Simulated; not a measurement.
Start of a relaxation of (Sr,Pb)ZrO3 alloy cell PbSr3Zr4O12 (perovskite start), prepared with a machine-learned potential:

```xyz
20
Lattice="4.1266 4.1792 -0.0013 -4.1387 4.1914 0.0022 -0.0035 0.0009 8.3437" Properties=species:S:1:pos:R:3 pbc="T T T"
Sr     0.1126    -0.0822    -0.0053
Sr    -0.0732     0.1122     4.1641
Pb    -0.0871     4.2915    -0.0109
Sr    -0.1160     4.3708     4.1582
Zr     2.0556     2.1358     2.0867
Zr     2.0470     2.1383     6.2357
Zr    -2.0404     2.1054     2.0908
Zr    -2.0474     2.1076     6.2366
O      2.4389     2.2477    -0.0100
O      1.8852     1.7407     4.1635
O     -2.3926     2.0054    -0.0075
O     -1.6466     2.2760     4.1644
O     -1.6896     4.1838     1.8738
O     -1.6781     4.1850     6.4471
O      1.7575     4.1772     2.3497
O      1.7172     4.1801     5.9760
O      0.0310     1.6666     1.8139
O      0.0206     1.6432     6.5088
O      0.0236     6.6060     2.4251
O      0.0142     6.6348     5.9181
```

All values below come from PBE (plane waves to 420 eV, PAW). Scalar-relativistic, without spin–orbit coupling. Its k-point mesh 4×4×3, Fermi–Dirac width 0.01 eV.

Held fixed: nothing of the cell; free forces relaxed under 0.03 eV/Å.

Question: What does it relax into, and how much energy is released?

Answer: The energy falls by 0.079 eV, and the end has space group Pm.

```xyz
20
Lattice="4.1209 4.1529 -0.0001 -4.1427 4.1747 0.0001 -0.0001 0.0000 8.2768" Properties=species:S:1:pos:R:3 pbc="T T T"
Sr     0.1588    -0.0783    -0.0088
Sr    -0.0999     0.0971     4.1296
Pb    -0.1132     4.2706    -0.0087
Sr    -0.1166     4.3645     4.1296
Zr     2.0449     2.1273     2.0722
Zr     2.0449     2.1274     6.1868
Zr    -2.0448     2.0904     2.0765
Zr    -2.0448     2.0904     6.1827
O      2.4628     2.2828    -0.0088
O      1.8687     1.7004     4.1296
O     -2.3985     1.9291    -0.0087
O     -1.6579     2.3328     4.1297
O     -1.7739     4.1650     1.7981
O     -1.7738     4.1651     6.4613
O      1.8290     4.1558     2.4106
O      1.8288     4.1559     5.8486
O      0.0239     1.7195     1.7884
O      0.0238     1.7195     6.4708
O      0.0144     6.5005     2.4046
O      0.0143     6.5008     5.8547
```
